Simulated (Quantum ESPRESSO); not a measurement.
## Quantum ESPRESSO run on La3Te4 (I-43d, 14 atoms in the cell): self-consistent single point

Method of the run: PBEsol, GBRV 1.5 ultrasoft (PBESOL) pseudopotentials (plane waves; Quantum ESPRESSO).

The input file:

```fortran
&control
    calculation = 'scf',
    prefix = 'pwscf',
    outdir = './work',
    pseudo_dir = './',
    verbosity = 'high',
    tprnfor = .true.,
    tstress = .true.,
/
&system
    ibrav = 0,
    nat = 14,
    ntyp = 2,
    ecutwfc = 40,
    ecutrho = 200,
    occupations = 'smearing',
    smearing = 'fd',
    degauss = 0.0099958,
/
&electrons
    conv_thr = 1.0d-10,
/
ATOMIC_SPECIES
Te   127.6000  te_pbesol_v1.uspp.F.UPF
La   138.9055  la_pbesol_v1.uspp.F.UPF
CELL_PARAMETERS angstrom
  -4.80950000     4.80950000     4.80950000
   4.80950000    -4.80950000     4.80950000
   4.80950000     4.80950000    -4.80950000
ATOMIC_POSITIONS crystal
Te    0.16600000    0.16600000    0.16600000
Te    0.83400000    0.50000000    0.00000000
Te    0.50000000    0.00000000    0.33400000
Te    0.00000000    0.83400000    0.50000000
Te    0.33400000    0.50000000    0.00000000
Te    0.66600000    0.66600000    0.66600000
Te    0.00000000    0.33400000    0.50000000
Te    0.50000000    0.00000000    0.83400000
La    0.25000000    0.62500000    0.37500000
La    0.37500000    0.25000000    0.62500000
La    0.75000000    0.87500000    0.12500000
La    0.12500000    0.75000000    0.87500000
La    0.62500000    0.37500000    0.25000000
La    0.87500000    0.12500000    0.75000000
K_POINTS automatic
4 4 4  0 0 0
```

Output, abridged:

```
     Message from routine setup:
     using ibrav=0 with symmetry is DISCOURAGED, use correct ibrav instead
     G-vector sticks info
     --------------------
     sticks:   dense  smooth     PW     G-vecs:    dense   smooth      PW
     Sum        3717    2971    889               143105   102801   16757

     bravais-lattice index     =            0
     lattice parameter (alat)  =      15.7420  a.u.
     unit-cell volume          =    3003.0072 (a.u.)^3
     number of atoms/cell      =           14
     number of atomic types    =            2
     number of electrons       =       114.00
     number of Kohn-Sham states=           68
     kinetic-energy cutoff     =      40.0000  Ry
     charge density cutoff     =     200.0000  Ry
     scf convergence threshold =      1.0E-10
     mixing beta               =       0.7000
     number of iterations used =            8  plain     mixing
     Exchange-correlation= SLA  PW   PSX  PSC
                           (   1   4  10   8   0   0   0)

     crystal axes: (cart. coord. in units of alat)
               a(1) = (  -0.577350   0.577350   0.577350 )
               a(2) = (   0.577350  -0.577350   0.577350 )
               a(3) = (   0.577350   0.577350  -0.577350 )

     reciprocal axes: (cart. coord. in units 2 pi/alat)
               b(1) = (  0.000000  0.866025  0.866025 )
               b(2) = (  0.866025  0.000000  0.866025 )
               b(3) = (  0.866025  0.866025  0.000000 )

     ./te_pbesol_v1.uspp.F.UPF
     Pseudo is Ultrasoft + core correction, Zval =  6.0
     Using radial grid of  891 points,  5 beta functions with:
     Q(r) pseudized with  6 coefficients,  rinner =    1.800   1.800   1.800
                                                       1.800   1.800

     ./la_pbesol_v1.uspp.F.UPF
     Pseudo is Ultrasoft + core correction, Zval = 11.0
     Using radial grid of  995 points,  8 beta functions with:
   [... lines left out ...]
        12        La     tau(  12) = (  0.1250000  0.7500000  0.8750000  )
        13        La     tau(  13) = (  0.6250000  0.3750000  0.2500000  )
        14        La     tau(  14) = (  0.8750000  0.1250000  0.7500000  )

     number of k points=     8  Fermi-Dirac smearing, width (Ry)=  0.0100
                       cart. coord. in units 2pi/alat
        k(    1) = (   0.0000000   0.0000000   0.0000000), wk =   0.0312500
        k(    2) = (   0.2165064   0.2165064   0.0000000), wk =   0.3750000
        k(    3) = (  -0.4330127  -0.4330127   0.0000000), wk =   0.1875000
        k(    4) = (   0.4330127   0.2165064   0.2165064), wk =   0.7500000
        k(    5) = (   0.4330127   0.4330127   0.4330127), wk =   0.0625000
        k(    6) = (   0.0000000   0.0000000   0.4330127), wk =   0.1875000
        k(    7) = (  -0.8660254  -0.2165064  -0.2165064), wk =   0.3750000
        k(    8) = (  -0.8660254  -0.8660254  -0.8660254), wk =   0.0312500

     Dense  grid:   143105 G-vectors     FFT dimensions: (  72,  72,  72)

     Smooth grid:   102801 G-vectors     FFT dimensions: (  64,  64,  64)

     Initial potential from superposition of free atoms

     starting charge     113.8221, renormalised to     114.0000

     negative rho (up, down):  4.584E-01 0.000E+00
     Self-consistent Calculation

     iteration #  1     ecut=    40.00 Ry     beta= 0.70
     Davidson diagonalization with overlap

---- Real-time Memory Report at c_bands before calling an iterative solver
          1313 MiB given to the printing process from OS
           256 MiB allocation reported by mallinfo(arena+hblkhd)
------------------
     ethr =  1.00E-02,  avg # of iterations =  2.0

     Threshold (ethr) on eigenvalues was too large:
     Diagonalizing with lowered threshold

     Davidson diagonalization with overlap

---- Real-time Memory Report at c_bands before calling an iterative solver
          1505 MiB given to the printing process from OS
           279 MiB allocation reported by mallinfo(arena+hblkhd)
------------------
     ethr =  7.68E-05,  avg # of iterations =  7.9

     negative rho (up, down):  3.039E-01 0.000E+00

     total energy              =    -826.27385185 Ry
     estimated scf accuracy    <       0.06843357 Ry

     iteration #  2     ecut=    40.00 Ry     beta= 0.70
     Davidson diagonalization with overlap

   [... lines left out ...]
     estimated scf accuracy    <       0.00207277 Ry

   [... 5 blocks of this kind left out ...]

     iteration #  9     ecut=    40.00 Ry     beta= 0.70
     Davidson diagonalization with overlap

---- Real-time Memory Report at c_bands before calling an iterative solver
          1539 MiB given to the printing process from OS
           364 MiB allocation reported by mallinfo(arena+hblkhd)
------------------
     ethr =  1.09E-11,  avg # of iterations =  6.5

     negative rho (up, down):  2.888E-01 0.000E+00

     total energy              =    -826.28526932 Ry
     estimated scf accuracy    <          1.6E-10 Ry

     iteration # 10     ecut=    40.00 Ry     beta= 0.70
     Davidson diagonalization with overlap

---- Real-time Memory Report at c_bands before calling an iterative solver
          1539 MiB given to the printing process from OS
           367 MiB allocation reported by mallinfo(arena+hblkhd)
------------------
     ethr =  1.42E-13,  avg # of iterations =  8.9

     negative rho (up, down):  2.888E-01 0.000E+00
     End of self-consistent calculation

          k = 0.0000 0.0000 0.0000 ( 12839 PWs)   bands (ev):

   -23.4040 -23.3856 -23.3856 -23.3856 -23.3795 -23.3795  -7.3010  -7.3010
    -7.3010  -7.2663  -7.2170  -7.2170  -7.2170  -7.0810  -7.0810  -7.0810
    -7.0580  -7.0580  -6.9954  -6.9954  -6.9954  -6.9876  -6.9876  -6.9876
    -2.3623  -1.6713  -0.9788  -0.9788  -0.9788  -0.9715  -0.9715  -0.9715
     5.1986   5.1986   5.1986   5.2109   5.2109   5.5410   5.5410   6.1201
     6.7486   6.7486   6.7486   7.2206   7.2318   7.2318   7.2318   7.9566
     7.9566   7.9566   8.2276   8.2276   8.2276   8.5837   8.5837   8.5837
     9.8464   9.8464  10.3036  10.3036  10.3036  11.1830  11.1830  11.1830
    11.2639  11.4371  11.4372  11.4372

     occupation numbers
     1.0000   1.0000   1.0000   1.0000   1.0000   1.0000   1.0000   1.0000
     1.0000   1.0000   1.0000   1.0000   1.0000   1.0000   1.0000   1.0000
     1.0000   1.0000   1.0000   1.0000   1.0000   1.0000   1.0000   1.0000
     1.0000   1.0000   1.0000   1.0000   1.0000   1.0000   1.0000   1.0000
     1.0000   1.0000   1.0000   1.0000   1.0000   1.0000   1.0000   1.0000
     1.0000   1.0000   1.0000   1.0000   1.0000   1.0000   1.0000   1.0000
     1.0000   1.0000   1.0000   1.0000   1.0000   1.0000   1.0000   1.0000
     0.9665   0.9665   0.5005   0.5005   0.5005   0.0016   0.0016   0.0016
     0.0009   0.0002   0.0002   0.0002

          k = 0.2165 0.2165 0.0000 ( 12860 PWs)   bands (ev):

   -23.4009 -23.3875 -23.3860 -23.3859 -23.3800 -23.3794  -7.3123  -7.3119
    -7.2884  -7.2733  -7.1869  -7.1746  -7.1554  -7.1315  -7.1042  -7.0763
    -7.0670  -7.0384  -7.0150  -7.0147  -7.0129  -6.9972  -6.9909  -6.9887
    -2.1647  -1.6249  -1.1857  -1.1359  -1.0132  -1.0113  -0.9281  -0.9117
     4.9703   5.1330   5.4660   5.4881   5.6340   5.7136   5.8497   6.2148
     6.4350   6.5777   6.6018   7.0602   7.1196   7.2187   7.3577   7.6355
     7.8055   7.8126   7.9837   8.1311   8.2144   8.2628   8.4219   8.6830
    10.1566  10.2976  10.3860  10.3944  10.4801  11.0495  11.0509  11.1386
    11.2947  11.3699  11.3989  11.4656

     occupation numbers
   [... lines left out ...]
     the Fermi energy is    10.3039 ev
!    total energy              =    -826.28526935 Ry
   [... lines left out ...]
     atom    3 type  1   force =     0.00888993    0.00888993   -0.00888993
     atom    4 type  1   force =     0.00888993   -0.00888993    0.00888993
     atom    5 type  1   force =    -0.00888993    0.00888993    0.00888993
     atom    6 type  1   force =    -0.00888993   -0.00888993   -0.00888993
     atom    7 type  1   force =     0.00888993   -0.00888993    0.00888993
     atom    8 type  1   force =     0.00888993    0.00888993   -0.00888993
     atom    9 type  2   force =     0.00000000   -0.00000000   -0.00000000
     atom   10 type  2   force =     0.00000000    0.00000000    0.00000000
     atom   11 type  2   force =    -0.00000000   -0.00000000   -0.00000000
     atom   12 type  2   force =     0.00000000    0.00000000    0.00000000
     atom   13 type  2   force =     0.00000000   -0.00000000   -0.00000000
     atom   14 type  2   force =    -0.00000000    0.00000000    0.00000000

     Total force =     0.043552     Total SCF correction =     0.000001

     negative rho (up, down):  2.888E-01 0.000E+00
          total   stress  (Ry/bohr**3)                   (kbar)     P=      -16.64
  -0.00011310   0.00000000   0.00000000          -16.64        0.00        0.00
   0.00000000  -0.00011310   0.00000000            0.00      -16.64        0.00
  -0.00000000   0.00000000  -0.00011310           -0.00        0.00      -16.64

   JOB DONE.
```

The run converged in 10 iterations.

The starting cell comes from a database of published, mostly measured structures (it also holds non-ambient and calculated ones), without a prior relaxation at this level.

Cost on one core of a shared machine: roughly 7 min.
